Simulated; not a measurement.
YIr2 (Fd-3m), PBEsol, DFPT electron-phonon coupling, linearised Boltzmann equation: phonon-limited resistivity 71.3 μΩ·cm at 300 K, 94.2 μΩ·cm at 400 K.

Question: Estimate the electronic thermal conductivity at 300 K by the Wiedemann-Franz law (L₀ = 2.44×10⁻⁸ W·Ω/K²).

Answer: L₀T/ρ = 2.44×10⁻⁸ × 300/(71.3×10⁻⁸) = 10.3 W/(m·K). Inelastic scattering puts the true Lorenz number somewhat under L₀ near and below the Debye temperature.

Question: What is the classical skin depth at 1 GHz (nonmagnetic, μ₀ = 1.257×10⁻⁶ H/m)?

Answer: δ = √(ρ/(π f μ₀)) = 13400 nm.

Question: What temperature coefficient of resistance follows, and how does it compare with 1/T?

Answer: (ρ₄₀₀ − ρ₃₀₀)/(100 K × ρ₃₀₀) = 3.21×10⁻³ K⁻¹, against 1/T = 3.33×10⁻³ K⁻¹ for a resistivity proportional to T. The two agree within the error of the electron mesh, so the small difference carries no meaning. Impurities would add a constant and lower it.

A metal at this level (no band gap). Only scattering by harmonic phonons is included (no impurities, grain boundaries, electron-electron scattering or thermal expansion). Spin-orbit coupling is left out, which matters with elements this heavy. Halving the electron mesh (20x20x20) moves the resistivity by up to 10 % at 300 K. Smearing 0.20 eV; phonons on a 3x3x3 q mesh, which this run doesn't test.

Formula and space group known from diffraction (Crystallography Open Database), not checked to be the room-temperature form: YIr2 (Fd-3m).
